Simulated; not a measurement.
We look at the energy of one form of B2O3 over another. The value is E(A) − E(B), in meV per atom.

A: B2O3 (P-62c), 30 atoms in the cell; this is a structure built by hand that this text hasn't matched to a measured one, k-point mesh 6×5×5 on the run's own vectors.
```xyz
30
Lattice="0.0000 0.0000 6.6051 8.8150 0.0000 0.0000 -4.4075 7.6340 0.0000" Properties=species:S:1:pos:R:3 pbc="T T T"
O      7.1247     2.1606     1.6513
B      5.7629     2.3177     1.6513
O      5.2871     3.6148     1.6513
B      7.9293     1.0621     1.6513
O      3.0433     7.4006     1.6513
O      3.3815     5.0899     1.6513
B      3.9263     3.8320     1.6513
O      3.0409     2.7714     1.6513
B      3.9306     6.3360     1.6513
O     -3.5233     6.5692     1.6513
O      2.7163     0.3835     1.6513
B      3.5333     1.4843     1.6513
O      4.8944     1.2478     1.6513
B      1.3626     0.2360     1.6513
O      0.4800     1.2982     1.6513
O     -1.6912     7.2505     4.9538
B     -3.0449     7.3980     4.9538
O      0.8843     1.0648     4.9538
B     -0.8742     6.1497     4.9538
O     -1.3666     4.8626     4.9538
O     -1.0260     2.5441     4.9538
B     -0.4769     1.2981     4.9538
O      7.4508     0.2334     4.9538
B     -0.4812     3.8021     4.9538
O      0.8796     4.0192     4.9538
O      2.7172     5.4734     4.9538
B      3.5218     6.5720     4.9538
O      4.8875     6.3359     4.9538
B      1.3554     5.3163     4.9538
O      0.4869     6.3862     4.9538
```

B: B2O3 (P-62c), 10 atoms in the cell; this is a structure built by hand that this text hasn't matched to a measured one, k-point mesh 12×12×6 on the run's own vectors.
```xyz
10
Lattice="4.3864 0.0000 0.0000 -2.1932 3.7987 0.0000 0.0000 0.0000 6.6681" Properties=species:S:1:pos:R:3 pbc="T T T"
O      3.5556     1.0925     1.6670
B      2.1932     1.2662     1.6670
B      0.0000     0.0000     1.6670
O      1.6624     2.5330     1.6670
O      1.3615     0.1732     1.6670
O     -0.8316     3.6255     5.0011
B      0.0000     0.0000     5.0011
B      0.0000     2.5325     5.0011
O     -0.5308     1.2657     5.0011
O      1.3624     2.7062     5.0011
```

All numbers come from an electronic-structure code, plane waves with PAW, its PAW set soft_1, cutoff 420 eV, 500 eV for r2SCAN. The structures are at rest with PBE+D3(BJ); other levels are single points on them. HSE06 runs on coarser k-point meshes, mended by the PBE difference between the two meshes. Neutral cells; Fermi-Dirac smearing of at most 0.05 eV in the solids, energies taken to zero width. The lattices are those relaxed with PBE+D3(BJ), so at other levels the solids can be strained, which adds to the spread. Larger cells are relaxed from a start prepared with the learned potential CHGNet, on a coarser mesh till forces fall under 0.03 eV/Å, which some starts already meet. A dispersion term (D3(BJ), or D4 for r2SCAN) was computed beside these levels and is taken off wherever the name lacks it. Static lattices, no vibrational contributions. The structures are the rest points that the relaxations reached, not proven lowest.

Q: Predict the value from r2SCAN+D4.

A: 3 meV/atom for A less B, too close to call.

Q: What do the other levels give, and how wide is the spread?

A: 
```json
[
 {"Level": "PBE", "value (meV/atom)": "-31", "less r2SCAN+D4": "-34"},
 {"Level": "PBE+D3(BJ)", "value (meV/atom)": "-10", "less r2SCAN+D4": "-13"},
 {"Level": "r2SCAN", "value (meV/atom)": "-11", "less r2SCAN+D4": "-14"},
 {"Level": "HSE06", "value (meV/atom)": "-27", "less r2SCAN+D4": "-30"}
]
```

The levels span 34 meV/atom, from PBE (-31) to r2SCAN+D4 (3).
